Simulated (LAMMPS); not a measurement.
MD of CeO2 (fluorite) at zero pressure over temperature, 324 atoms; each row names its start.

Method: classical MD, Buckingham potential of Woodley, Battle, Gale and Catlow, Phys. Chem. Chem. Phys. 1, 2535 (1999), used with rigid ions (no shells), PPPM sums, short-range terms cut at 10 Å, modified for these runs by an r^-4 repulsive force inside the short-range force's maximum (LAMMPS).

```tsv
T (K), start	state	volume	enthalpy	first peak of g(r), Ce-O	coordination number of Ce by O
100, crystal	crystal; no diffusion seen in 21 ps	13.2348 ± 0.0005 Å³/atom	-35.0205 ± 0.0001 eV/atom	2.34 Å, height 20.3	8.00 (counted to 3.22 Å)
200, crystal	crystal; no diffusion seen in 21 ps	13.2687 ± 0.0008 Å³/atom	-34.9945 ± 0.0002 eV/atom	2.34 Å, height 14.9	8.00 (counted to 3.22 Å)
300, crystal	crystal; no diffusion seen in 21 ps	13.3022 ± 0.0003 Å³/atom	-34.9682 ± 0.0003 eV/atom	2.34 Å, height 12.4	8.00 (counted to 3.26 Å)
1220, crystal	crystal; no diffusion seen in 21 ps	13.667 ± 0.004 Å³/atom	-34.721 ± 0.001 eV/atom	2.30 Å, height 6.0	8.0 (counted to 3.50 Å)
1620, crystal	crystal; no diffusion seen in 21 ps	13.843 ± 0.004 Å³/atom	-34.611 ± 0.001 eV/atom	2.28 Å, height 5.5	8.0 (counted to 3.54 Å)
2020, crystal	crystal; no diffusion seen in 21 ps	14.016 ± 0.004 Å³/atom	-34.499 ± 0.001 eV/atom	2.27 Å, height 5.0	8.0 (counted to 3.54 Å)
2430, crystal	crystal; no diffusion seen in 21 ps	14.201 ± 0.004 Å³/atom	-34.387 ± 0.002 eV/atom	2.25 Å, height 4.6	8.00 (counted to 3.54 Å)
2840, crystal	crystal; no diffusion seen in 21 ps	14.393 ± 0.004 Å³/atom	-34.267 ± 0.002 eV/atom	2.24 Å, height 4.5	-
3240, crystal	crystal; no diffusion seen in 21 ps	14.572 ± 0.008 Å³/atom	-34.157 ± 0.003 eV/atom	2.20 Å, height 4.2	-
2970, melt	slow or partial motion within 42 ps, no clear phase	29.1 ± 0.3 Å³/atom	-34.307 ± 0.006 eV/atom	2.01 Å, height 12.6	4.10 (counted to 3.10 Å)
```

Measured melting point: 2753 K (chemicals 1.5.2 (Python package), Misc/Physical Constants of Inorganic Compounds.csv; one source, unchecked).

Caution: the potential ionic pair potential woodley1999 is fitted for structure prediction of static crystals. It fails for the melt: the row from the melt is an open network with about twice the crystal's volume and four O around each Ce, and its enthalpy lies even below that of the crystal at 2840 K. This is a fault of the potential as used here, not a picture of molten or glassy CeO2.

Caution (rows 1220, crystal; 1620, crystal; 2020, crystal; 2430, crystal; 2840, crystal; 3240, crystal): a run this short can hold a crystal over, or a liquid under, the potential's own melting point, which these runs don't give.

Caution (rows 2020, crystal; 2970, melt): enthalpy drifts during the constant-pressure average: a transition or slow ageing; fluctuation values are void.

From the crystal rows between 100 and 300 K, estimate the mean linear expansion coefficient and the heat capacity. The slope of ln V over three gives 8.5 × 10^-6 /K, and dH/dT = 3.0 kB/atom. Nuclei are classical here, so the heat capacity stays near 3 kB/atom, where a real crystal's falls off below its Debye temperature.

States go by the mean squared displacement: a species diffuses where it passes 1.5 Å², still rises and gives D over 1e-6 cm²/s; a crystal has left its structure where atoms lie 0.35 Å off their sites on average or a cubic box changes its shape by 3 %, or the axial ratios of another lie 8 % off the starting cell's, which the potential's own relaxation can also do.

Errors shown are sampling errors alone.
